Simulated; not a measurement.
Consider Si in the diamond structure (space group Fd-3m, No. 227).

```yaml
crystal:
  lattice:
    - [0.00000, 2.73515, 2.73515]
    - [2.73515, 0.00000, 2.73515]
    - [2.73515, 2.73515, 0.00000]
  atoms:
    - { symbol: Si, position: [0.00000, 0.00000, 0.00000] }
    - { symbol: Si, position: [0.25000, 0.25000, 0.25000] }
```

Cartesian axes are those of the cell as printed.

Level of theory: PBE (PAW; 420 eV plane waves; no spin-orbit coupling).

Strains are applied to the cell and any free atomic positions relax; under biaxial strain the out-of-plane vector relaxes too.

One change was made to it. Results:

The valence-band top at Γ (three highest levels, from the VBM) becomes 0.00, 0.00, -0.40 eV (base: 0.00, 0.00, 0.00 eV); the energy increases by 20 meV/atom; the band gap decreases by 0.356 eV, from 0.61 eV to 0.26 eV.

Which of these changes matches the shifts?
A. biaxial strain −2.50 %, plane normal [001], relaxed out of plane
B. biaxial strain +1.50 %, plane normal [001], relaxed out of plane
C. biaxial strain +2.00 %, plane normal [001], relaxed out of plane
D. biaxial strain −3.00 %, plane normal [001], relaxed out of plane
E. biaxial strain +2.50 %, plane normal [001], relaxed out of plane

D, biaxial strain −3.00 %, plane normal [001], relaxed out of plane. For comparison, the valence-band top at Γ in the other runs: biaxial strain −2.50 %, plane normal [001], relaxed out of plane gives 0.00, 0.00, -0.33 eV; biaxial strain +2.00 %, plane normal [001], relaxed out of plane gives 0.00, -0.23, -0.23 eV; biaxial strain +2.50 %, plane normal [001], relaxed out of plane gives 0.00, -0.29, -0.29 eV; biaxial strain +1.50 %, plane normal [001], relaxed out of plane gives 0.00, -0.18, -0.18 eV.

Whether these cells are dynamically stable was not tested. A zero or small gap of Si under biaxial strain −3.00 %, plane normal [001], relaxed out of plane, Si under biaxial strain +2.00 %, plane normal [001], relaxed out of plane and Si under biaxial strain +2.50 %, plane normal [001], relaxed out of plane can be the functional's error rather than a property of the material.
